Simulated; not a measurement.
**Electron-phonon data for AuZn (Pm-3m)**

Input:

```xyz
2
Lattice="3.1280 0.0000 0.0000 0.0000 3.1280 0.0000 0.0000 0.0000 3.1280" Properties=species:S:1:pos:R:3 pbc="T T T"
Zn     1.5640     1.5640     1.5640
Au     0.0000     0.0000     0.0000
```

The numbers are results of PBEsol, DFPT electron-phonon coupling, linearised Boltzmann equation (plane waves, PAW, scalar-relativistic), not measurements. Cell: relaxed with this functional, without spin-orbit coupling.

```
Property                                                                                                 Value
----------------------------------------------------------------------------------  --------------------------
resistivity at 300 K                                                                                 8.2 μΩ·cm
resistivity at 77 K                                                                                 1.86 μΩ·cm
electron mean free path at 300 K (weighted by the current that each state carries)                     11.2 nm
electron-phonon coupling λ                                                                                0.55
transport coupling λ_tr                                                                                   0.66
logarithmic mean phonon energy                                                                         6.1 meV
density of states at the Fermi level                                                0.24 states/(eV·spin·cell)
Drude plasma energy                                                                                     9.4 eV
```

A metal at this level (no band gap). Only scattering by harmonic phonons is included (no impurities, grain boundaries, electron-electron scattering or thermal expansion). Spin-orbit coupling is left out, which matters with elements this heavy. Phonons are Fourier-interpolated between the q points, which in tests on eleven metals of one or two atoms moved the resistivity by up to 6 %, λ by up to 7 % and the logarithmic mean phonon energy by up to 14 %. Here it was used because a fuller interpolation, which adds the electrons' response on a finer mesh, gave imaginary modes. The soft phonons are thus uncertain, and λ, the mean phonon energy and the resistivity may be off by more than in those tests. Halving the electron mesh (28x28x28) moves the resistivity by up to 9 % at 300 K, the mean free path by up to 8 %, the coupling by up to 4 %. Smearing 0.20 eV; phonons on a 5x5x5 q mesh, which this run doesn't test and which matters most at low temperature.

Formula and space group known from diffraction (Crystallography Open Database), not checked to be the room-temperature form: AuZn (Pm-3m).
